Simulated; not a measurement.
The parent structure is LaAlO$_{3}$ (space group R-3c, No. 167; a = 5.3681 Å, c = 13.1098 Å (hexagonal axes)). Axes: x lies along a and z along c of the hexagonal cell.

The values are results of Kohn–Sham DFT with the r2SCAN functional, run with PAW and 500 eV plane waves, without spin-orbit coupling, not measurements.

Strains are applied to the cell and any free atomic positions relax.

One change was made to it. Results:

| quantity | base | after |
|---|---|---|
| band gap | 4.39 eV | 4.03 eV |
| pressure (mean of the normal stresses, compression positive) | 0.00 GPa | 0.14 GPa |

Name the change that was made.
A) tensor shear ε_xz = +2.54 %
B) isotropic strain −2.66 %
C) tensor shear ε_xz = −1.39 %

C, tensor shear ε_xz = −1.39 %. For comparison, the band gap in the other runs: tensor shear ε_xz = +2.54 % gives 3.87 eV; isotropic strain −2.66 % gives 4.23 eV.

Stability against distortions was not tested.
